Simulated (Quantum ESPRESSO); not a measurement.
**A self-consistent single point of Y2O3 (Ia-3, 40 atoms in the cell) with Quantum ESPRESSO**

Level of theory: PBE, PseudoDojo standard norm-conserving (PBE) pseudopotentials (plane waves; Quantum ESPRESSO).

The input file:

```fortran
&CONTROL
 calculation = 'scf'
 prefix = 'pwscf'
 outdir = './tmp/'
 pseudo_dir = './'
 tprnfor = .true.
 tstress = .true.
/
&SYSTEM
 ibrav = 0
 nat = 40
 ntyp = 2
 ecutwfc = 85
 occupations = 'smearing'
 smearing = 'gauss'
 degauss = 0.019992
/
&ELECTRONS
 conv_thr = 1.0e-11
 mixing_beta = 0.4
/
ATOMIC_SPECIES
Y     88.9058  Y.upf
O     15.9990  O.upf
ATOMIC_POSITIONS {alat}
Y     0.2886751346    0.2886751346    0.2886751346
Y    -0.2886751346    0.2886751346    0.2886751346
Y     0.2886751346    0.2886751346   -0.2886751346
Y     0.2886751346   -0.2886751346    0.2886751346
Y     0.5386678012    0.0000000000    0.2886751346
Y     0.0386824680    0.0000000000    0.8660254038
Y     0.2886751346    0.5386678012    0.0000000000
Y     0.8660254038    0.0386824680    0.0000000000
Y     0.0000000000    0.2886751346    0.5386678012
Y     0.0000000000    0.8660254038    0.0386824680
Y     0.0386824680    0.5773502692    0.2886751346
Y     0.5386678012    0.5773502692   -0.2886751346
Y     0.2886751346    0.0386824680    0.5773502692
Y    -0.2886751346    0.5386678012    0.5773502692
Y     0.5773502692    0.2886751346    0.0386824680
Y     0.5773502692   -0.2886751346    0.5386678012
O     0.4509105602    0.1765537123    0.4424812463
O     0.7037899781    0.4007965569    0.4424812463
O     0.1264397090    0.1765537123    0.7122192921
O    -0.1264397090    0.4007965569    0.7122192921
O     0.4424812463    0.4509105602    0.1765537123
O     0.4424812463    0.7037899781    0.4007965569
O     0.7122192921    0.1264397090    0.1765537123
O     0.7122192921   -0.1264397090    0.4007965569
O     0.1765537123    0.4424812463    0.4509105602
O     0.4007965569    0.4424812463    0.7037899781
O     0.1765537123    0.7122192921    0.1264397090
O     0.4007965569    0.7122192921   -0.1264397090
O     0.1264397090    0.4007965569    0.1348690229
O    -0.1264397090    0.1765537123    0.1348690229
O     0.4509105602    0.4007965569   -0.1348690229
O     0.7037899781    0.1765537123   -0.1348690229
O     0.1348690229    0.1264397090    0.4007965569
O     0.1348690229   -0.1264397090    0.1765537123
O    -0.1348690229    0.4509105602    0.4007965569
O    -0.1348690229    0.7037899781    0.1765537123
O     0.4007965569    0.1348690229    0.1264397090
O     0.1765537123    0.1348690229   -0.1264397090
O     0.4007965569   -0.1348690229    0.4509105602
O     0.1765537123   -0.1348690229    0.7037899781
K_POINTS {automatic}
2 2 2  1 1 1
CELL_PARAMETERS {angstrom}
  -5.3910730000     5.3910730000     5.3910730000
   5.3910730000    -5.3910730000     5.3910730000
   5.3910730000     5.3910730000    -5.3910730000
```

Output (repeated stretches shortened):

```
     Message from routine setup:
     using ibrav=0 with symmetry is DISCOURAGED, use correct ibrav instead
     G-vector sticks info
     --------------------
     sticks:   dense  smooth     PW     G-vecs:    dense   smooth      PW
     Sum        7947    7947   2101               447863   447863   60911

     bravais-lattice index     =            0
     lattice parameter (alat)  =      17.6455  a.u.
     unit-cell volume          =    4229.4338 (a.u.)^3
     number of atoms/cell      =           40
     number of atomic types    =            2
     number of electrons       =       320.00
     number of Kohn-Sham states=          192
     kinetic-energy cutoff     =      85.0000  Ry
     charge density cutoff     =     340.0000  Ry
     scf convergence threshold =      1.0E-11
     mixing beta               =       0.4000
     number of iterations used =            8  plain     mixing
     Exchange-correlation= PBE
                           (   1   4   3   4   0   0   0)

     crystal axes: (cart. coord. in units of alat)
               a(1) = (  -0.577350   0.577350   0.577350 )
               a(2) = (   0.577350  -0.577350   0.577350 )
               a(3) = (   0.577350   0.577350  -0.577350 )

     reciprocal axes: (cart. coord. in units 2 pi/alat)
               b(1) = (  0.000000  0.866025  0.866025 )
               b(2) = (  0.866025  0.000000  0.866025 )
               b(3) = (  0.866025  0.866025  0.000000 )

     ./Y.upf
     Pseudo is Norm-conserving + core correction, Zval = 11.0
     Using radial grid of 1766 points,  6 beta functions with:

     ./O.upf
     Pseudo is Norm-conserving + core correction, Zval =  6.0
     Using radial grid of  936 points,  5 beta functions with:

     atomic species   valence    mass     pseudopotential
     Y                11.00    88.90580     Y ( 1.00)
     O                 6.00    15.99900     O ( 1.00)

     24 Sym. Ops., with inversion, found (18 have fractional translation)

   Cartesian axes

     site n.     atom                  positions (alat units)
         1        Y      tau(   1) = (   0.2886751   0.2886751   0.2886751  )
         2        Y      tau(   2) = (  -0.2886751   0.2886751   0.2886751  )
         3        Y      tau(   3) = (   0.2886751   0.2886751  -0.2886751  )
         4        Y      tau(   4) = (   0.2886751  -0.2886751   0.2886751  )
         5        Y      tau(   5) = (   0.5386678   0.0000000   0.2886751  )
         6        Y      tau(   6) = (   0.0386825   0.0000000   0.8660254  )
   [... 29 lines left out ...]
        36        O      tau(  36) = (  -0.1348690   0.7037900   0.1765537  )
        37        O      tau(  37) = (   0.4007966   0.1348690   0.1264397  )
        38        O      tau(  38) = (   0.1765537   0.1348690  -0.1264397  )
        39        O      tau(  39) = (   0.4007966  -0.1348690   0.4509106  )
        40        O      tau(  40) = (   0.1765537  -0.1348690   0.7037900  )

     number of k points=     2  Gaussian smearing, width (Ry)=  0.0200
                       cart. coord. in units 2pi/alat
        k(    1) = (   0.4330127   0.4330127   0.4330127), wk =   0.5000000
        k(    2) = (   0.0000000   0.0000000   0.4330127), wk =   1.5000000

     Dense  grid:   447863 G-vectors     FFT dimensions: ( 108, 108, 108)

     Initial potential from superposition of free atoms

     starting charge     319.9284, renormalised to     320.0000

     Self-consistent Calculation

     iteration #  1     ecut=    85.00 Ry     beta= 0.40
     Davidson diagonalization with overlap
     ethr =  1.00E-02,  avg # of iterations =  2.0

     total energy              =   -2101.94236642 Ry
     estimated scf accuracy    <      14.78684307 Ry

     iteration #  2     ecut=    85.00 Ry     beta= 0.40
     Davidson diagonalization with overlap
     ethr =  4.62E-03,  avg # of iterations =  2.0

     total energy              =   -2105.85961790 Ry
     estimated scf accuracy    <       1.20986242 Ry

     iteration #  3     ecut=    85.00 Ry     beta= 0.40
     Davidson diagonalization with overlap
     ethr =  3.78E-04,  avg # of iterations =  2.0

     total energy              =   -2105.97763820 Ry
     estimated scf accuracy    <       0.21037148 Ry

   [... 11 blocks of this kind left out ...]

     iteration # 15     ecut=    85.00 Ry     beta= 0.40
     Davidson diagonalization with overlap
     ethr =  1.14E-13,  avg # of iterations =  4.0

     total energy              =   -2106.02254755 Ry
     estimated scf accuracy    <          5.3E-11 Ry

     iteration # 16     ecut=    85.00 Ry     beta= 0.40
     Davidson diagonalization with overlap
     ethr =  1.00E-13,  avg # of iterations =  1.0

     End of self-consistent calculation

          k = 0.4330 0.4330 0.4330 ( 56024 PWs)   bands (ev):

   -32.2749 -32.2749 -32.2749 -32.2749 -32.0705 -32.0705 -32.0705 -32.0705
   -32.0490 -32.0490 -32.0490 -32.0490 -32.0357 -32.0357 -32.0357 -32.0357
   -12.9289 -12.9289 -12.9289 -12.9289 -12.8337 -12.8337 -12.8337 -12.8337
   [... 21 lines left out ...]

          k = 0.0000 0.0000 0.4330 ( 55970 PWs)   bands (ev):

   -32.2770 -32.2746 -32.2746 -32.2734 -32.0785 -32.0677 -32.0650 -32.0626
   -32.0589 -32.0548 -32.0464 -32.0443 -32.0395 -32.0379 -32.0344 -32.0313
   -12.9823 -12.9559 -12.9300 -12.8935 -12.8691 -12.8532 -12.8108 -12.7742
   [... 21 lines left out ...]

     the Fermi energy is    10.6485 ev

!    total energy              =   -2106.02254755 Ry
     estimated scf accuracy    <          5.7E-13 Ry
     smearing contrib. (-TS)   =      -0.00000000 Ry
     internal energy E=F+TS    =   -2106.02254755 Ry

     The total energy is F=E-TS. E is the sum of the following terms:
     one-electron contribution =    -546.38729496 Ry
     hartree contribution      =     438.01335406 Ry
     xc contribution           =    -457.82268637 Ry
     ewald contribution        =   -1539.82592028 Ry

     convergence has been achieved in  16 iterations

     Forces acting on atoms (cartesian axes, Ry/au):

     atom    1 type  1   force =    -0.00000000   -0.00000000    0.00000000
     atom    2 type  1   force =     0.00000000    0.00000000    0.00000000
     atom    3 type  1   force =    -0.00000000    0.00000000   -0.00000000
     atom    4 type  1   force =    -0.00000000    0.00000000    0.00000000
     atom    5 type  1   force =    -0.00499846    0.00000000    0.00000000
     atom    6 type  1   force =     0.00499846    0.00000000    0.00000000
   [... 29 lines left out ...]
     atom   36 type  2   force =    -0.01227211    0.00695267   -0.00212023
     atom   37 type  2   force =     0.00212023    0.01227211    0.00695267
     atom   38 type  2   force =    -0.00212023    0.01227211   -0.00695267
     atom   39 type  2   force =     0.00212023   -0.01227211   -0.00695267
     atom   40 type  2   force =    -0.00212023   -0.01227211    0.00695267

     Total force =     0.071989     Total SCF correction =     0.000002

          total   stress  (Ry/bohr**3)                   (kbar)     P=      -46.23
  -0.00031427  -0.00000000  -0.00000000          -46.23       -0.00       -0.00
  -0.00000000  -0.00031427  -0.00000000           -0.00      -46.23       -0.00
  -0.00000000  -0.00000000  -0.00031427           -0.00       -0.00      -46.23

   JOB DONE.
```

The run converged in 16 iterations.

The starting cell was generated: these elements placed on a structure prototype, without a prior relaxation. The structure is cubic bixbyite, the usual form of Y2O3. Its lattice was rescaled by a random factor within 2.5 % of one. With a pressure of about -5 GPa the cell is away from its equilibrium volume at this level.

Cost on one core of a shared machine: roughly 10 min.
